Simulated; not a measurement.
Formation energies of neutral defects against the elements (graphite for carbon, diatomic gases, S8), in bcc Mo (eV), each at one geometry relaxed with PBE and evaluated with PBE, r2SCAN. Details: 54-site cell; 4×4×4 shifted k-points; no spin–orbit coupling; no Hubbard U; not converged in cell size; the relaxation kept the symmetry of the starting site.

| defect | x: PBE (eV) | y: r2SCAN (eV) |
|---|---|---|
| Ti on the Mo site | -0.72 | -0.77 |
| Al on the Mo site | -0.49 | -0.55 |
| Ta on the Mo site | -0.43 | -0.52 |
| P on the Mo site | -0.05 | 0.10 |
| W on the Mo site | -0.01 | 0.00 |
| Cu on the Mo site | 1.04 | 1.19 |
| S on the Mo site | 1.08 | 1.27 |
| Mo vacancy | 2.96 | 3.29 |
| Pd on the Mo site | 0.77 | ? |

Fit a straight line to the 8 complete rows and predict the last.

Means: x = 0.423, y = 0.501; Sxx = 10.528, Sxy = 11.696. Slope 11.696 / 10.528 = 1.11, intercept 0.501 − 1.11 × 0.423 = 0.03 eV; the rows scatter by 0.06 eV about the line, and R² = 1.00. Prediction: 0.03 + 1.11 × 0.77 = 0.88 eV. The calculation gave 0.88 eV, 0.00 eV below the line, within its scatter.
